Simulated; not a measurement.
Run on YMg₆Al (Amm2, 8 atoms in the cell): zone-centre phonon calculation.

Method of the run: LDA (PW92), PAW files made with PBE (plane waves).

```
CELL_PARAMETERS angstrom
      5.01794     0.00000     0.00000
      0.00000     3.29184     5.66129
      0.00000    -3.29184     5.66129
ATOMIC_POSITIONS crystal
  Y  0.00000 0.67401 0.67401
  Mg 0.50000 0.32292 0.83828
  Mg 0.50000 0.83828 0.32292
  Mg 0.50000 0.33255 0.33255
  Mg 0.00000 0.16159 0.67523
  Mg 0.00000 0.67523 0.16159
  Mg 0.00000 0.16450 0.16450
  Al 0.50000 0.83091 0.83091
```

Reference input (self-consistent single point, DFT, PBEsol, plane waves, PAW files made with PBE): kpoints.mp_grid.grid = 4 3 3; hamiltonian.xc = pbesol; hamiltonian.pseudopotentials = {kind: paw} (the program's default PAW files); scf.occupations.method = gaussian; scf.occupations.width = 0.1 eV. This run's input differs from it in these lines:

Input:
```diff
@@ -18,3 +18,3 @@
 hamiltonian:
-  xc: pbesol
+  xc: lda
   pseudopotentials: { paw: { folder: ./paw }, kind: paw }
@@ -22,6 +22,4 @@
   occupations: { method: gaussian, width: 0.1 eV }
-output:
-  forces: true
-  eigenvalues: true
-  stress: true
+phonons:
+  method: dfpt
```

Output, abridged:

```
SCF iter   1: F=—  HF=-15669.156732 eV  |F-HF|=—  |Δ(HF+E_count)|=         —  Δρ=2.49e-2  dr2=5.42e0  ethr=3.10e-3  ⟨swp⟩=7.4  Hψ=2584  notcnv=0
all-band conjugate gradients solve this SCF's bands
preconditioner: auto → Kerker (q_TF=auto, 2.338 Å⁻¹)
SCF iter   2: F=—  HF=-15668.427207 eV  |F-HF|=—  |Δ(HF+E_count)|=   7.30e-1  Δρ=1.30e-2  dr2=1.19e0  ethr=3.10e-3  ⟨swp⟩=2.5  Hψ=903  notcnv=0  defer=22
   [... lines left out ...]
SCF iter   8: F=—  HF=-15668.135758 eV  |F-HF|=—  |Δ(HF+E_count)|=   1.05e-7  Δρ=2.57e-6  dr2=2.08e-8  ethr=6.02e-10  ⟨swp⟩=3.0  Hψ=1209  notcnv=0  defer=21
SCF iter   9: F=—  HF=-15668.135758 eV  |F-HF|=—  |Δ(HF+E_count)|=   3.95e-9  Δρ=5.48e-7  dr2=7.87e-10  ethr=2.81e-11  ⟨swp⟩=2.0  Hψ=1212  notcnv=0  defer=21
SCF iter  10: F=—  HF=-15668.135758 eV  |F-HF|=—  |Δ(HF+E_count)|=  2.36e-10  Δρ=2.07e-7  dr2=9.27e-11  ethr=1.06e-12  ⟨swp⟩=2.0  Hψ=1212  notcnv=0  defer=21
SCF iter  11: F=-15668.135758 eV  HF=-15668.135758 eV  |F-HF|=7.28e-12  |Δ(HF+E_count)|=  2.91e-11  Δρ=5.75e-8  dr2=9.45e-12  ethr=1.00e-12  ⟨swp⟩=11.3  Hψ=3249  notcnv=0
SCF 1 converged in 11 iterations: F = -15668.135758 eV  dr2 = 9.45e-12
DFPT response loops at q = (0, 0, 0) (fractional): preconditioner auto → Kerker (q_TF=auto, 2.338 Å⁻¹) (partly filled bands, converged f_vac=0.000) …
Free energy (F): -15668.135758 eV
Internal energy: -15668.110373 eV  (E = F + TS)
E sigma→0 (E₀):  -15668.123066 eV
Entropy (-TS):   -0.025385 eV (-3.173 meV/atom)
Fermi energy:    6.144614 eV
--- Phonons (Γ-DFPT): 18 representative perturbations + reference (Σ response iterations 102) ---
  ASR residual: 3.537e-5 → 0.000e0 eV/Å²; symmetrization residual: 5.799e-6 eV/Å²
  ASR residual per site (eV/Å²): 1.51e-5 2.99e-5 2.99e-5 3.07e-5 1.44e-5 1.44e-5 3.54e-5 1.44e-5
  Γ frequencies (cm⁻¹): 0.00 0.00 0.00 42.47 73.39 110.28 111.49 124.21 145.31 146.09 150.62 162.10 163.13 165.39 176.10 185.13 194.81 197.63 198.91 204.71 216.89 217.64 219.99 238.89
  non-analytic LO–TO correction: not included (Born effective charges unavailable; polar crystals: no LO–TO splitting at Γ)
```

The run converged in 11 iterations. 

Summary of the result:
* **Free energy E − TS (on the zero of these files)**: -15668.1358 eV
* **Fermi level (on the code's own zero)**: 6.14 eV
* **Zone-centre frequencies (cm⁻¹; negative means imaginary)**: 0, 0, 0, 42, 73, 110, 111, 124, 145, 146, 151, 162, 163, 165, 176, 185, 195, 198, 199, 205, 217, 218, 220, 239

The starting cell comes from a database of computed structures (which also holds hypothetical and non-ambient phases and stackings), without a prior relaxation at this level.

Cost on one core of a shared machine: roughly 2 min.
